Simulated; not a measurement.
Base system: PbTe in the rock salt structure (space group Fm-3m, No. 225; a = 6.5690 Å). Axes: x, y, z lie along the cube axes.

Calculations: unnamed code, PBE, PAW, cutoff 420 eV, spin-orbit coupling left out.

For the base:

The smallest direct gap is 0.83 eV and the valley order is L along ⟨111⟩ 0.83 eV; a point along ⟨110⟩, about 0.5 Å⁻¹ from Γ 1.36 eV; a point along ⟨100⟩, about 0.3 Å⁻¹ from Γ 1.81 eV.

Perturbation: a pure shear with ε_xy = ε_yx = 0.0103; the atoms relax in the strained cell.

Problem. What does the calculation give for the stress after the change?

Solution. The stress (xx, yy, zz, yz, xz, xy; compression positive) is (0.01, 0.01, 0.00, 0.00, 0.00, -0.29) GPa.

Problem. How does this affect the smallest direct gap?

Solution. The smallest direct gap decreases by 0.01 eV (0.83 eV → 0.82 eV).

Problem. Predict the new energy relative to the base.

Solution. The energy rises by 0.7 meV/atom.

Problem. Predict the new valley order.

Solution. The valley order (the lowest conduction-band minima on the path, energy above the VBM, named in the base's zone) changes from L along ⟨111⟩ 0.83 eV; a point along ⟨110⟩, about 0.5 Å⁻¹ from Γ 1.36 eV; a point along ⟨100⟩, about 0.3 Å⁻¹ from Γ 1.81 eV to L along [1-11] 0.73 eV; L along [111] 0.83 eV; a point along [1-10], about 0.5 Å⁻¹ from Γ 1.25 eV; a point along [110], about 0.6 Å⁻¹ from Γ 1.40 eV.

Spin-orbit coupling, missing from the scalar runs, can matter with Pb and Te. No phonon test of stability was made.
